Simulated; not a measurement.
Start of a relaxation of GaAs/GaAs0.875P0.125 zinc blende (001) superlattice on GaAs (the alloy is one fixed pattern in a 16-atom cell, repeated, and so ordered):

```
CELL_PARAMETERS angstrom
      8.12834     0.00000     0.00000
      0.00000     8.12834     0.00000
      0.00000     0.00000    34.29779
ATOMIC_POSITIONS crystal
  Ga 0.00000 0.00000 0.00000
  Ga 0.00000 0.50000 0.00000
  Ga 0.50000 0.00000 0.00000
  Ga 0.50000 0.50000 0.00000
  As 0.25000 0.00000 0.04185
  As 0.25000 0.50000 0.04185
  As 0.75000 0.00000 0.04185
  As 0.75000 0.50000 0.04185
  Ga 0.25000 0.25000 0.08370
  Ga 0.25000 0.75000 0.08370
  Ga 0.75000 0.25000 0.08370
  Ga 0.75000 0.75000 0.08370
  As 0.00000 0.25000 0.12556
  As 0.00000 0.75000 0.12556
  As 0.50000 0.25000 0.12556
  As 0.50000 0.75000 0.12556
  Ga 0.00000 0.00000 0.16741
  Ga 0.00000 0.50000 0.16741
  Ga 0.50000 0.00000 0.16741
  Ga 0.50000 0.50000 0.16741
  As 0.25000 0.00000 0.20926
  As 0.25000 0.50000 0.20926
  As 0.75000 0.00000 0.20926
  As 0.75000 0.50000 0.20926
  Ga 0.25000 0.25000 0.25111
  Ga 0.25000 0.75000 0.25111
  Ga 0.75000 0.25000 0.25111
  Ga 0.75000 0.75000 0.25111
  As 0.00000 0.25000 0.29297
  As 0.00000 0.75000 0.29297
  As 0.50000 0.25000 0.29297
  As 0.50000 0.75000 0.29297
  Ga 0.00000 0.00000 0.33482
  Ga 0.00000 0.50000 0.33482
  Ga 0.50000 0.00000 0.33482
  Ga 0.50000 0.50000 0.33482
  As 0.25000 0.00000 0.37667
  As 0.25000 0.50000 0.37667
  As 0.75000 0.00000 0.37667
  As 0.75000 0.50000 0.37667
  Ga 0.25000 0.25000 0.41852
  Ga 0.25000 0.75000 0.41852
  Ga 0.75000 0.25000 0.41852
  Ga 0.75000 0.75000 0.41852
  As 0.00000 0.25000 0.46037
  As 0.00000 0.75000 0.46037
  As 0.50000 0.25000 0.46037
  As 0.50000 0.75000 0.46037
  Ga 0.00000 0.00000 0.50223
  Ga 0.00000 0.50000 0.50223
  Ga 0.50000 0.00000 0.50223
  Ga 0.50000 0.50000 0.50223
  As 0.25000 0.00000 0.54371
  As 0.25000 0.50000 0.54371
  As 0.75000 0.00000 0.54371
  As 0.75000 0.50000 0.54371
  Ga 0.25000 0.25000 0.58519
  Ga 0.25000 0.75000 0.58519
  Ga 0.75000 0.25000 0.58519
  Ga 0.75000 0.75000 0.58519
  As 0.00000 0.25000 0.62667
  As 0.00000 0.75000 0.62667
  P  0.50000 0.25000 0.62667
  As 0.50000 0.75000 0.62667
  Ga 0.00000 0.00000 0.66815
  Ga 0.00000 0.50000 0.66815
  Ga 0.50000 0.00000 0.66815
  Ga 0.50000 0.50000 0.66815
  As 0.25000 0.00000 0.70963
  As 0.25000 0.50000 0.70963
  As 0.75000 0.00000 0.70963
  As 0.75000 0.50000 0.70963
  Ga 0.25000 0.25000 0.75111
  Ga 0.25000 0.75000 0.75111
  Ga 0.75000 0.25000 0.75111
  Ga 0.75000 0.75000 0.75111
  As 0.00000 0.25000 0.79259
  As 0.00000 0.75000 0.79259
  P  0.50000 0.25000 0.79259
  As 0.50000 0.75000 0.79259
  Ga 0.00000 0.00000 0.83408
  Ga 0.00000 0.50000 0.83408
  Ga 0.50000 0.00000 0.83408
  Ga 0.50000 0.50000 0.83408
  As 0.25000 0.00000 0.87556
  As 0.25000 0.50000 0.87556
  As 0.75000 0.00000 0.87556
  As 0.75000 0.50000 0.87556
  Ga 0.25000 0.25000 0.91704
  Ga 0.25000 0.75000 0.91704
  Ga 0.75000 0.25000 0.91704
  Ga 0.75000 0.75000 0.91704
  As 0.00000 0.25000 0.95852
  As 0.00000 0.75000 0.95852
  P  0.50000 0.25000 0.95852
  As 0.50000 0.75000 0.95852
```

All values below come from PBE (plane waves to 420 eV, PAW). Scalar-relativistic, without spin–orbit coupling. Its k-point mesh 4×4×1, Fermi–Dirac width 0.01 eV.

Held fixed: cell quantities a, b, angles; free forces relaxed under 0.025 eV/Å.

**Question.** What does it relax into, and how much energy is released?

**Answer.** The energy falls by 0.215 eV, and the end has space group P-4m2.

```
CELL_PARAMETERS angstrom
      8.12834     0.00000     0.00000
      0.00000     8.12834     0.00000
      0.00000     0.00000    34.27292
ATOMIC_POSITIONS crystal
  Ga 0.00000 0.99993 0.00018
  Ga 0.00000 0.50007 0.00018
  Ga 0.50000 0.00605 0.99920
  Ga 0.50000 0.49395 0.99920
  As 0.25095 0.00104 0.04155
  As 0.25095 0.49896 0.04155
  As 0.74905 0.00104 0.04155
  As 0.74905 0.49896 0.04155
  Ga 0.24996 0.25000 0.08364
  Ga 0.25154 0.75000 0.08318
  Ga 0.75004 0.25000 0.08364
  Ga 0.74846 0.75000 0.08318
  As 0.00000 0.25000 0.12541
  As 0.00000 0.75000 0.12477
  As 0.50000 0.25000 0.12546
  As 0.50000 0.75000 0.12546
  Ga 0.00000 0.99949 0.16704
  Ga 0.00000 0.50051 0.16704
  Ga 0.50000 0.99997 0.16726
  Ga 0.50000 0.50003 0.16726
  As 0.24979 0.99981 0.20902
  As 0.24979 0.50019 0.20902
  As 0.75021 0.99981 0.20902
  As 0.75021 0.50019 0.20902
  Ga 0.24987 0.25000 0.25087
  Ga 0.24994 0.75000 0.25092
  Ga 0.75013 0.25000 0.25087
  Ga 0.75006 0.75000 0.25092
  As 0.00000 0.25000 0.29277
  As 0.00000 0.75000 0.29277
  As 0.50000 0.25000 0.29277
  As 0.50000 0.75000 0.29277
  Ga 0.00000 0.99994 0.33462
  Ga 0.00000 0.50006 0.33462
  Ga 0.50000 0.99987 0.33468
  Ga 0.50000 0.50013 0.33468
  As 0.24981 0.99979 0.37653
  As 0.24981 0.50021 0.37653
  As 0.75019 0.99979 0.37653
  As 0.75019 0.50021 0.37653
  Ga 0.24996 0.25000 0.41830
  Ga 0.24950 0.75000 0.41852
  Ga 0.75004 0.25000 0.41830
  Ga 0.75050 0.75000 0.41852
  As 0.00000 0.25000 0.46011
  As 0.00000 0.75000 0.46079
  As 0.50000 0.25000 0.46011
  As 0.50000 0.75000 0.46015
  Ga 0.00000 0.00152 0.50240
  Ga 0.00000 0.49848 0.50240
  Ga 0.50000 0.99996 0.50193
  Ga 0.50000 0.50004 0.50193
  As 0.25103 0.00096 0.54401
  As 0.25103 0.49904 0.54401
  As 0.74897 0.00096 0.54401
  As 0.74897 0.49904 0.54401
  Ga 0.25605 0.25000 0.58635
  Ga 0.24993 0.75000 0.58537
  Ga 0.74395 0.25000 0.58635
  Ga 0.75007 0.75000 0.58537
  As 0.00000 0.25000 0.62671
  As 0.00000 0.75000 0.62745
  P  0.50000 0.25000 0.62676
  As 0.50000 0.75000 0.62688
  Ga 0.00000 0.00194 0.66887
  Ga 0.00000 0.49806 0.66887
  Ga 0.50000 0.00609 0.66721
  Ga 0.50000 0.49391 0.66721
  As 0.25220 0.00217 0.70987
  As 0.25220 0.49783 0.70987
  As 0.74780 0.00217 0.70987
  As 0.74780 0.49783 0.70987
  Ga 0.25617 0.25000 0.75246
  Ga 0.25151 0.75000 0.75095
  Ga 0.74383 0.25000 0.75246
  Ga 0.74849 0.75000 0.75095
  As 0.00000 0.25000 0.79267
  As 0.00000 0.75000 0.79279
  P  0.50000 0.25000 0.79279
  As 0.50000 0.75000 0.79291
  Ga 0.00000 0.00150 0.83463
  Ga 0.00000 0.49850 0.83463
  Ga 0.50000 0.00617 0.83312
  Ga 0.50000 0.49383 0.83312
  As 0.25217 0.00220 0.87570
  As 0.25217 0.49780 0.87570
  As 0.74783 0.00220 0.87570
  As 0.74783 0.49780 0.87570
  Ga 0.25609 0.25000 0.91836
  Ga 0.25194 0.75000 0.91669
  Ga 0.74391 0.25000 0.91836
  Ga 0.74806 0.75000 0.91669
  As 0.00000 0.25000 0.95867
  As 0.00000 0.75000 0.95810
  P  0.50000 0.25000 0.95879
  As 0.50000 0.75000 0.95885
```
